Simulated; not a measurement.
The starting structures come from a database of crystals and need not be the phases stable at ambient conditions.

Evanescent states of Ba3SrNb2O9 (P-3m1, not sure to be the ambient phase, 15 atoms a cell, 16.3 Å³ an atom, -6 GPa at this level) along the normal of (110)

These are r2SCAN (plane waves, PAW) values and carry that method's errors.

The gap is the functional's own, uncorrected, and κ follows it; spin-orbit coupling is left out.

Energies count from the valence-band top; κ is the least over a 4×4 mesh across the current.

| E (eV) | κ (1/Å) | where |
|---|---|---|
| 0.08 | 0.159 | off Γ |
| 0.24 | 0.234 | Γ |
| 0.40 | 0.258 | Γ |
| 0.56 | 0.277 | Γ |
| 0.72 | 0.292 | Γ |
| 0.88 | (withheld) | Γ |
| 1.04 | (withheld) | Γ |
| 1.20 | (withheld) | Γ |
| 1.36 | (withheld) | Γ |
| 1.52 | (withheld) | Γ |
| 1.68 | (withheld) | Γ |
| 1.84 | (withheld) | Γ |
| 2.00 | (withheld) | Γ |
| 2.16 | (withheld) | Γ |
| 2.32 | (withheld) | Γ |
| 2.48 | 0.275 | Γ |
| 2.64 | 0.255 | Γ |
| 2.80 | 0.230 | Γ |
| 2.96 | 0.197 | Γ |
| 3.12 | 0.145 | Γ |

### Question
Complete the blanks.

### Answer

- 0.88, κ (1/Å): 0.304
- 1.04, κ (1/Å): 0.313
- 1.20, κ (1/Å): 0.319
- 1.36, κ (1/Å): 0.323
- 1.52, κ (1/Å): 0.323
- 1.68, κ (1/Å): 0.322
- 1.84, κ (1/Å): 0.318
- 2.00, κ (1/Å): 0.311
- 2.16, κ (1/Å): 0.302
- 2.32, κ (1/Å): 0.290
